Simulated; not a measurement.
Consider interstitial Na in wurtzite BeO, charge state +1. These are PBE, PAW (plane waves to 420 eV) values and carry that method's errors.

Cell of 72 host sites held at the relaxed PBE lattice; the Γ point alone; Fermi-Dirac width 0.01 eV, spin-restricted; finite-size errors left in. No zero-point or tunnelling terms. The charge state is imposed; whether it is stable for some Fermi level was not computed. Sites that were not tried may lie lower.

Barriers: single points on a 2×2×2 k-point mesh shifted by half a step along c at the bands' geometries (they differ from the bands' own by up to 0.10 eV, and are uncertain by about as much).

Relaxed starting cell (atoms counted from 1):

```yaml
crystal:
  lattice:
    - [8.13542, 0.00000, 0.00000]
    - [-4.06771, 7.04548, 0.00000]
    - [0.00000, 0.00000, 8.80898]
  atoms:
    - { symbol: Be, position: [0.22182, 0.11082, 0.25043] }
    - { symbol: Be, position: [0.22162, 0.11273, 0.75076] }
    - { symbol: Be, position: [0.22182, 0.44508, 0.25043] }
    - { symbol: Be, position: [0.22161, 0.44297, 0.75075] }
    - { symbol: Be, position: [0.21146, 0.77277, 0.25897] }
    - { symbol: Be, position: [0.20967, 0.77188, 0.73608] }
    - { symbol: Be, position: [0.55532, 0.12655, 0.27109] }
    - { symbol: Be, position: [0.56152, 0.12476, 0.73606] }
    - { symbol: Be, position: [0.55623, 0.44516, 0.24965] }
    - { symbol: Be, position: [0.55602, 0.44506, 0.75133] }
    - { symbol: Be, position: [0.55533, 0.76287, 0.27108] }
    - { symbol: Be, position: [0.56151, 0.77086, 0.73605] }
    - { symbol: Be, position: [0.89403, 0.11406, 0.25354] }
    - { symbol: Be, position: [0.89108, 0.11259, 0.74870] }
    - { symbol: Be, position: [0.88998, 0.44679, 0.25107] }
    - { symbol: Be, position: [0.89076, 0.44756, 0.74811] }
    - { symbol: Be, position: [0.88998, 0.77728, 0.25107] }
    - { symbol: Be, position: [0.89076, 0.77729, 0.74811] }
    - { symbol: Be, position: [0.11146, 0.22277, 0.50016] }
    - { symbol: Be, position: [0.11309, 0.22359, 0.00124] }
    - { symbol: Be, position: [0.10783, 0.55186, 0.50147] }
    - { symbol: Be, position: [0.11759, 0.56075, 0.00076] }
    - { symbol: Be, position: [0.10783, 0.89006, 0.50148] }
    - { symbol: Be, position: [0.11759, 0.89092, 0.00077] }
    - { symbol: Be, position: [0.44165, 0.22635, 0.50330] }
    - { symbol: Be, position: [0.44508, 0.22378, 0.99830] }
    - { symbol: Be, position: [0.44164, 0.54939, 0.50329] }
    - { symbol: Be, position: [0.44508, 0.55540, 0.99830] }
    - { symbol: Be, position: [0.44017, 0.88714, 0.44763] }
    - { symbol: Be, position: [0.43668, 0.88540, 0.88879] }
    - { symbol: Be, position: [0.78223, 0.22611, 0.50251] }
    - { symbol: Be, position: [0.79077, 0.24191, 0.98978] }
    - { symbol: Be, position: [0.77719, 0.55564, 0.49923] }
    - { symbol: Be, position: [0.77941, 0.55675, 0.00110] }
    - { symbol: Be, position: [0.78222, 0.89021, 0.50251] }
    - { symbol: Be, position: [0.79078, 0.88295, 0.98978] }
    - { symbol: O, position: [0.22172, 0.11141, 0.43953] }
    - { symbol: O, position: [0.22311, 0.11216, 0.94072] }
    - { symbol: O, position: [0.22172, 0.44441, 0.43953] }
    - { symbol: O, position: [0.22310, 0.44504, 0.94072] }
    - { symbol: O, position: [0.20847, 0.77128, 0.45038] }
    - { symbol: O, position: [0.22267, 0.77837, 0.93490] }
    - { symbol: O, position: [0.55942, 0.12174, 0.45311] }
    - { symbol: O, position: [0.55969, 0.12186, 0.92552] }
    - { symbol: O, position: [0.55520, 0.44465, 0.43872] }
    - { symbol: O, position: [0.55766, 0.44588, 0.94130] }
    - { symbol: O, position: [0.55941, 0.77178, 0.45311] }
    - { symbol: O, position: [0.55969, 0.77192, 0.92551] }
    - { symbol: O, position: [0.88859, 0.11134, 0.44016] }
    - { symbol: O, position: [0.88767, 0.11088, 0.94081] }
    - { symbol: O, position: [0.88816, 0.44441, 0.43969] }
    - { symbol: O, position: [0.89557, 0.45300, 0.93825] }
    - { symbol: O, position: [0.88815, 0.77784, 0.43970] }
    - { symbol: O, position: [0.89557, 0.77665, 0.93825] }
    - { symbol: O, position: [0.11153, 0.22281, 0.19007] }
    - { symbol: O, position: [0.11099, 0.22254, 0.69031] }
    - { symbol: O, position: [0.11179, 0.55709, 0.19002] }
    - { symbol: O, position: [0.10973, 0.55232, 0.68928] }
    - { symbol: O, position: [0.11178, 0.88878, 0.19003] }
    - { symbol: O, position: [0.10973, 0.89149, 0.68929] }
    - { symbol: O, position: [0.44507, 0.22176, 0.19028] }
    - { symbol: O, position: [0.44213, 0.22598, 0.68913] }
    - { symbol: O, position: [0.44507, 0.55741, 0.19028] }
    - { symbol: O, position: [0.44212, 0.55025, 0.68912] }
    - { symbol: O, position: [0.43817, 0.88613, 0.25668] }
    - { symbol: O, position: [0.44351, 0.88880, 0.70876] }
    - { symbol: O, position: [0.77704, 0.22538, 0.19106] }
    - { symbol: O, position: [0.78309, 0.22605, 0.68947] }
    - { symbol: O, position: [0.77834, 0.55622, 0.18985] }
    - { symbol: O, position: [0.77774, 0.55592, 0.68939] }
    - { symbol: O, position: [0.77703, 0.88573, 0.19107] }
    - { symbol: O, position: [0.78309, 0.89114, 0.68947] }
    - { symbol: Na, position: [0.60270, 0.96839, 0.08424] }
```
Cell charge +1.

End state 1 differs by these moves (Å; atoms that move under 0.08 Å are left out):

```json
[
 {"atom": "5", "element": "Be", "Δx": "0.01", "Δy": "-0.07", "Δz": "0.11"},
 {"atom": "7", "element": "Be", "Δx": "0.13", "Δy": "0.00", "Δz": "0.00"},
 {"atom": "11", "element": "Be", "Δx": "0.01", "Δy": "0.07", "Δz": "-0.11"},
 {"atom": "24", "element": "Be", "Δx": "-0.17", "Δy": "-0.06", "Δz": "-0.10"},
 {"atom": "26", "element": "Be", "Δx": "-0.03", "Δy": "0.13", "Δz": "-0.08"},
 {"atom": "30", "element": "Be", "Δx": "0.10", "Δy": "0.00", "Δz": "0.00"},
 {"atom": "32", "element": "Be", "Δx": "-0.03", "Δy": "-0.13", "Δz": "0.08"},
 {"atom": "36", "element": "Be", "Δx": "-0.17", "Δy": "0.06", "Δz": "0.10"},
 {"atom": "42", "element": "O", "Δx": "-0.06", "Δy": "-0.05", "Δz": "-0.08"},
 {"atom": "48", "element": "O", "Δx": "-0.06", "Δy": "0.05", "Δz": "0.08"},
 {"atom": "54", "element": "O", "Δx": "-0.12", "Δy": "0.00", "Δz": "0.00"},
 {"atom": "73", "element": "Na", "Δx": "-1.93", "Δy": "0.00", "Δz": "0.00"}
]
```

Question: What is the computed forward and backward barriers to end state 1 (PBE, PAW)?

Answer: forward 0.52 eV, backward 0.52 eV; at the saddle point atom 73 has neighbours Be at 1.87, Be at 2.31; O at 1.82, O at 2.02, 2 O at 2.14 Å. The check of the saddle point's order was inconclusive, and it lies on a symmetry element of the cell, where a band can be held.

End state 2 differs by these moves (Å; atoms that move under 0.08 Å are left out):

```json
[
 {"atom": "6", "element": "Be", "Δx": "0.07", "Δy": "0.05", "Δz": "0.11"},
 {"atom": "7", "element": "Be", "Δx": "0.06", "Δy": "-0.07", "Δz": "-0.16"},
 {"atom": "8", "element": "Be", "Δx": "-0.10", "Δy": "0.00", "Δz": "0.04"},
 {"atom": "11", "element": "Be", "Δx": "-0.06", "Δy": "0.08", "Δz": "-0.64"},
 {"atom": "12", "element": "Be", "Δx": "-0.08", "Δy": "0.00", "Δz": "-0.85"},
 {"atom": "14", "element": "Be", "Δx": "0.09", "Δy": "0.08", "Δz": "-0.08"},
 {"atom": "27", "element": "Be", "Δx": "0.00", "Δy": "-0.04", "Δz": "-0.15"},
 {"atom": "28", "element": "Be", "Δx": "0.00", "Δy": "-0.07", "Δz": "0.10"},
 {"atom": "29", "element": "Be", "Δx": "-0.06", "Δy": "0.06", "Δz": "0.34"},
 {"atom": "30", "element": "Be", "Δx": "-0.07", "Δy": "0.03", "Δz": "1.17"},
 {"atom": "32", "element": "Be", "Δx": "-0.02", "Δy": "-0.10", "Δz": "0.12"},
 {"atom": "35", "element": "Be", "Δx": "0.05", "Δy": "0.04", "Δz": "-0.14"},
 {"atom": "36", "element": "Be", "Δx": "-0.01", "Δy": "0.04", "Δz": "0.28"},
 {"atom": "41", "element": "O", "Δx": "0.05", "Δy": "0.03", "Δz": "-0.10"},
 {"atom": "43", "element": "O", "Δx": "0.01", "Δy": "-0.03", "Δz": "-0.12"},
 {"atom": "44", "element": "O", "Δx": "-0.01", "Δy": "-0.08", "Δz": "0.14"},
 {"atom": "47", "element": "O", "Δx": "-0.05", "Δy": "0.04", "Δz": "0.05"},
 {"atom": "48", "element": "O", "Δx": "-0.06", "Δy": "0.00", "Δz": "0.72"},
 {"atom": "63", "element": "O", "Δx": "0.00", "Δy": "-0.11", "Δz": "0.09"},
 {"atom": "65", "element": "O", "Δx": "-0.03", "Δy": "0.05", "Δz": "-0.47"},
 {"atom": "66", "element": "O", "Δx": "-0.06", "Δy": "0.03", "Δz": "-0.29"},
 {"atom": "71", "element": "O", "Δx": "0.06", "Δy": "0.05", "Δz": "0.11"},
 {"atom": "72", "element": "O", "Δx": "0.03", "Δy": "0.02", "Δz": "-0.12"},
 {"atom": "73", "element": "Na", "Δx": "0.39", "Δy": "-0.23", "Δz": "-2.20"}
]
```

Question: Estimate the forward and backward barriers to end state 2 that PBE, PAW returns for this input.

Answer: forward 2.34 eV, backward 2.34 eV; at the saddle point atom 73 has neighbours 3 Be at 2.13, 2 Be at 2.39, Be at 2.40; 3 O at 1.87 Å. The program found a first-order saddle point.
